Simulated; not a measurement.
Reference: Ca (Pm-3m), PBEsol, rigid bands (plane waves, PAW, scalar-relativistic); axes and stresses refer to this cell.

```yaml
crystal:
  lattice:
    - [3.46957, 0.00000, 0.00000]
    - [0.00000, 3.46957, 0.00000]
    - [0.00000, 0.00000, 3.46957]
  atoms:
    - { symbol: Ca, position: [0.00000, 0.00000, 0.00000] }
```

The density of states at the Fermi level per atom is 0.92 states/eV and the drude plasma energy is 4.0 eV. The root-mean-square Fermi velocity comes out as 5.3 ×10⁵ m/s.

Question: Change: functional r2SCAN on the same cell. What happens to density of states at the Fermi level per atom, Drude plasma energy, root-mean-square Fermi velocity?

Answer: density of states at the Fermi level per atom shrinks to 0.74 states/eV; Drude plasma energy moves little, to 4.0 eV; root-mean-square Fermi velocity rises by 12 %, to 5.9 ×10⁵ m/s.

Metals at this level; values at 300 K, both spins, means over directions. As a rough test of the mesh, the Fermi surface's area from every second k point differs by up to 7 %. Spin-orbit coupling is left out unless a row names it. 

Ca (Pm-3m) is not the form stable at room temperature and pressure; it is a metastable, high-pressure, high- or low-temperature or hypothetical form.
